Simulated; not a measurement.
Unnamed-code run on InAgSe2 (I-42d, 8 atoms in the cell): self-consistent single point.

Method of the run: PBE, harder PAW files (source: dft) (plane waves; the unnamed code).

```yaml
crystal:
  lattice:
    - [-3.02184, 3.02184, 5.87317]
    - [3.02184, -3.02184, 5.87317]
    - [3.02184, 3.02184, -5.87317]
  atoms:
    - { symbol: In, position: [0.25000, 0.75000, 0.50000] }
    - { symbol: In, position: [0.50000, 0.50000, 0.00000] }
    - { symbol: Ag, position: [0.00000, 0.00000, 0.00000] }
    - { symbol: Ag, position: [0.75000, 0.25000, 0.50000] }
    - { symbol: Se, position: [0.61885, 0.62500, 0.49385] }
    - { symbol: Se, position: [0.37500, 0.86885, 0.99385] }
    - { symbol: Se, position: [0.13115, 0.12500, 0.50615] }
    - { symbol: Se, position: [0.87500, 0.38115, 0.00615] }
```

Reference input (self-consistent single point, DFT, PBE, plane waves, default PAW files): kpoints.mp_grid.grid = 4 4 4; hamiltonian.xc = pbe; hamiltonian.pseudopotentials = {kind: paw} (the program's default PAW files); scf.occupations.method = methfessel_paxton; scf.occupations.width = 0.136 eV. This run's input differs from it in these lines:

Unnamed-code input:
```diff
@@ -19,3 +19,3 @@
   xc: pbe
-  pseudopotentials: { kind: paw }
+  pseudopotentials: { kind: paw, source: dft }
 scf:
```

Output (repeated stretches shortened):

```
SCF iter   1: F=—  HF=-55027.062469 eV  |F-HF|=—  |Δ(HF+E_count)|=         —  Δρ=5.23e-2  dr2=5.37e0  ethr=3.10e-3  ⟨swp⟩=5.5  Hψ=3760  notcnv=0  defer=5
all-band conjugate gradients solve this SCF's bands
preconditioner: auto → Resta (q_TF=auto, 2.553 Å⁻¹)
SCF iter   2: F=—  HF=-55025.411760 eV  |F-HF|=—  |Δ(HF+E_count)|=    1.65e0  S|Δr|=    0.00e0  Δρ=1.72e-2  dr2=5.70e-1  ethr=3.10e-3  ⟨swp⟩=3.0  Hψ=1905  notcnv=0  defer=115
   [... lines left out ...]
SCF iter   7: F=—  HF=-55025.229992 eV  |F-HF|=—  |Δ(HF+E_count)|=   4.01e-4  S|Δr|=    0.00e0  Δρ=1.61e-4  dr2=4.81e-5  ethr=3.42e-7  ⟨swp⟩=2.0  Hψ=1823  notcnv=0  defer=115
SCF iter   8: F=—  HF=-55025.230533 eV  |F-HF|=—  |Δ(HF+E_count)|=   5.41e-4  S|Δr|=    0.00e0  Δρ=2.15e-5  dr2=1.00e-6  ethr=3.34e-8  ⟨swp⟩=2.0  Hψ=1745  notcnv=0  defer=115
SCF iter   9: F=-55025.230536 eV  HF=-55025.230536 eV  |F-HF|=1.65e-7  |Δ(HF+E_count)|=   2.95e-6  S|Δr|=    0.00e0  Δρ=7.20e-6  dr2=7.81e-8  ethr=6.94e-11  ⟨swp⟩=9.7  Hψ=6577  notcnv=0
SCF 1 converged in 9 iterations: F = -55025.230536 eV  dr2 = 7.81e-8
Stability not checked (fill_not_monotonic)
Free energy (F): -55025.230536 eV
Internal energy: -55025.231593 eV  (E = F + TS)
E sigma→0 (E₀):  -55025.230800 eV
Entropy (-TS):   0.001057 eV (0.132 meV/atom)
Fermi energy:    9.183443 eV
--- Forces (eV/Å), atoms counted from 1 ---
  atom   1  In     0.00000000    -0.00000000     0.00000000
  atom   2  In    -0.00000000    -0.00000000     0.00000000
  atom   3  Ag    -0.00000000    -0.00000000     0.00000000
  atom   4  Ag    -0.00000000    -0.00000000     0.00000000
   [... lines left out ...]
  atom   8  Se    -0.28567618    -0.00000000    -0.00000000
--- Stress (GPa, compression-positive) ---
        4.451860      -0.000000      -0.000000
       -0.000000       4.451860       0.000000
       -0.000000       0.000000       4.302222
  P = ⅓ Tr σ = 4.4020 GPa (44.020 kbar)
  The stress holds the Pulay correction. Without it, at fixed plane waves, as pw.x and ABINIT print it: P = 4.3972 GPa
```

The run converged in 9 iterations. Against the reference run the pressure hardly changes (4.38 to 4.40 GPa) and the largest force moves little (0.288 to 0.286 eV/Å). The full log also holds: “WARN basis.ecutwfc = 710 eV, the default”.

The starting cell comes from a database of computed structures (which also holds hypothetical and non-ambient phases and stackings), without a prior relaxation at this level. Its lattice was rescaled by a random factor within 2.5 % of one. With a pressure of about 4 GPa the cell is away from its equilibrium volume at this level. The unnamed code's pressure includes its estimate of the finite-basis (Pulay) stress. A gap is left out here, as mesh or smearing make it unsure.

Cost on one core of a shared machine: roughly 50 s.
